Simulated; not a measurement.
Converging shifted k-point meshes: Br (Cm, 4 atoms in the cell)

```
CELL_PARAMETERS angstrom
      2.23328    -3.32499     0.00000
      2.23328     3.32499     0.00000
      0.00000     0.00000     8.69384
ATOMIC_POSITIONS crystal
  Br 0.86100 0.86100 0.89475
  Br 0.63900 0.63900 0.38900
  Br 0.36100 0.36100 0.61100
  Br 0.13900 0.13900 0.11100
```

Method: PBE (plane waves, PAW).

Base settings: basis.ecutwfc = 30.9 Ry; kpoints.mp_grid.grid = 7 7 3; hamiltonian.xc = pbe; hamiltonian.pseudopotentials = {kind: paw} (the program's default PAW files); scf.occupations.method = fermi_dirac; scf.occupations.width = 0.0015 Ry.

In this ladder: kpoints.mp_grid.shift = 0.5 0.5 0.5.

Shifted meshes do not hold Γ, so a gap read on them misses any band edge there.

Only quantities that move along the ladder and can be compared are tabulated.

The count of work is k-points × plane waves × bands × iterations; it is no time. Core times come from one kind of shared machine, to one figure; runs under 30 s give none.

The starting cell has typed, rounded lattice constants, without a prior relaxation at this level. Its lattice was rescaled by up to half a per cent. One atom was moved a little off its site on purpose. In the base run, forces exceed 1 eV/Å. The program's pressure includes its estimate of the finite-basis (Pulay) stress.

Steps (kpoints.mp_grid.grid): 2 2 1; 3 3 1; 3 3 2; 4 4 2; 5 5 2; 5 5 3; 6 6 3; 7 7 3; 8 8 4; 9 9 4; 10 10 5; 12 12 5; 13 13 6; 14 14 6; 16 16 7; 17 17 8; 19 19 8.

**Question.** What is the coarsest kpoints.mp_grid.grid that holds the forces within 0.005 eV/Å of the last step, with all finer ones?

**Answer.** 5 5 3, at 0.032 of the last step's count of work; the step before is off by 0.006 eV/Å.

**Question.** What is the coarsest kpoints.mp_grid.grid that holds the pressure within 0.05 GPa of the last step, with all finer ones?

**Answer.** 3 3 2, at 0.0079 of the last step's count of work; the step before is off by 0.31 GPa.

```csv
kpoints.mp_grid.grid,free energy less the last step's (meV/atom),pressure (GPa),largest difference of a force vector from the last step's (eV/Å),gap on the mesh (eV),count of work / last,core time / last (rough)
2 2 1,10.94,2.83,0.276,2.084,0.0026,–
3 3 1,29.65,3.12,0.135,2.076,0.0053,–
3 3 2,-0.94,2.81,0.023,1.963,0.0079,–
4 4 2,-0.51,2.81,0.011,1.976,0.013,–
5 5 2,-0.39,2.81,0.006,1.942,0.020,–
5 5 3,0.05,2.81,0.001,1.933,0.032,–
6 6 3,0.03,2.81,0.000,1.882,0.043,–
7 7 3,0.01,2.81,0.000,1.893,0.058,–
8 8 4,0.00,2.81,0.000,1.886,0.095,–
9 9 4,0.00,2.81,0.000,1.862,0.12,–
10 10 5,0.00,2.81,0.000,1.817,0.18,–
12 12 5,0.00,2.81,0.000,1.818,0.26,–
13 13 6,0.00,2.81,0.000,1.836,0.36,0.4
14 14 6,0.00,2.81,0.000,1.842,0.41,0.4
16 16 7,0.00,2.81,0.000,1.811,0.63,0.8
17 17 8,0.00,2.81,0.000,1.819,0.81,0.8
19 19 8,0.00,2.81,0.000,1.820,1.0,1
```

The gap on the mesh jumps up and down from mesh to mesh; it is no smooth measure of convergence.

Keys are those of the program.
